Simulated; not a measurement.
The reference is Rh in the fcc (Cu type) structure (space group Fm-3m, No. 225; a = 3.832 Å; relaxed with 0.1 eV smearing). Axes: x, y, z lie along the cube axes.

The values are results of PBE, scalar-relativistic without spin-orbit coupling, not measurements.

Strains are applied to the cell and any free atomic positions relax; under biaxial strain the out-of-plane vector relaxes too.

One change was made to it. Results:

```json
[
 {"quantity": "energy relative to the base (free energy F)", "base": "0 meV/atom", "after": "+0.9 meV/atom"},
 {"quantity": "shortest interatomic distance", "base": "5.120 bohr", "after": "5.099 bohr"}
]
```

Q: Name the change that was made.
A) biaxial strain +0.42 %, plane normal [111], relaxed out of plane
B) biaxial strain −0.42 %, plane normal [111], relaxed out of plane
C) biaxial strain +1.25 %, plane normal [111], relaxed out of plane
D) biaxial strain −1.25 %, plane normal [111], relaxed out of plane
E) biaxial strain −2.08 %, plane normal [111], relaxed out of plane

A: B, biaxial strain −0.42 %, plane normal [111], relaxed out of plane. For comparison, the shortest interatomic distance in the other runs: biaxial strain −1.25 %, plane normal [111], relaxed out of plane gives 5.056 bohr; biaxial strain −2.08 %, plane normal [111], relaxed out of plane gives 5.014 bohr; biaxial strain +1.25 %, plane normal [111], relaxed out of plane gives 5.119 bohr; biaxial strain +0.42 %, plane normal [111], relaxed out of plane gives 5.120 bohr.

No phonon test of stability was made. The final runs are not spin-polarised.
